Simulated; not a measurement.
The parent structure is AlN in the wurtzite structure (space group P6_3mc, No. 186).

```
AlN
1.0
    3.12980     0.00000     0.00000
   -1.56490     2.71049     0.00000
    0.00000     0.00000     5.01733
Al N
2 2
Cartesian
  1.56490   0.90350   0.01692
  0.00000   1.80699   2.52558
  1.56490   0.90350   3.11992
  0.00000   1.80699   0.61125
```

Cartesian axes are those of the cell as printed.

Method: DFT with PBE, PAW potentials and a 420 eV plane-wave cutoff, no SOC, earlier PAW set.

Strains are applied to the cell and any free atomic positions relax; under biaxial strain the out-of-plane vector relaxes too.

One change was made to it. Results:

The band gap grows by 0.04 eV to 4.08 eV; the valence-band top at Γ (three highest levels, from the VBM) becomes 0.00, -0.18, -0.18 eV (base: 0.00, -0.20, -0.20 eV); the volume per atom decreases by 0.03 Å³, from 10.64 Å³ to 10.61 Å³.

What was done to the base?
A. biaxial strain −0.22 %, plane normal [001], relaxed out of plane
B. isotropic strain +1.17 %
C. strain tensor (xx, yy, zz, yz, xz, xy) = (+0.02, −3.68, −0.79, −0.69, +0.67, +1.06) %
D. isotropic strain −3.19 %

A, biaxial strain −0.22 %, plane normal [001], relaxed out of plane. For comparison, the band gap in the other runs: strain tensor (xx, yy, zz, yz, xz, xy) = (+0.02, −3.68, −0.79, −0.69, +0.67, +1.06) % gives 4.39 eV; isotropic strain +1.17 % gives 3.74 eV; isotropic strain −3.19 % gives 4.90 eV.

Stability against distortions was not tested.
